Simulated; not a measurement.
The reference is P in the black-P type structure (space group Cmce, No. 64; a = 3.350 Å, b = 9.898 Å, c = 3.827 Å; layered, stacked along the Cartesian y axis).

Level of theory: PBEsol-D3(BJ), no SOC.

Base values:

* **Pressure**: 0.0 GPa
* **Band gap**: zero (real black phosphorus is a narrow-gap semiconductor with clearly longer b and c axes; this level over-contracts the cell and makes it a metal)

One thing is altered: every lattice vector is shortened by 1.94 %; the atoms relax in the strained cell.

**Question.** What does the calculation give for the pressure, largest internal atomic displacement, band gap and energy relative to the base after the change?

**Answer.** The pressure (mean of the normal stresses, compression positive) goes from zero to 3.5 GPa; the largest internal atomic displacement is 0.032 Å; the band gap stays zero; the energy rises by 9.5 meV/atom.

No phonon test of stability was made.
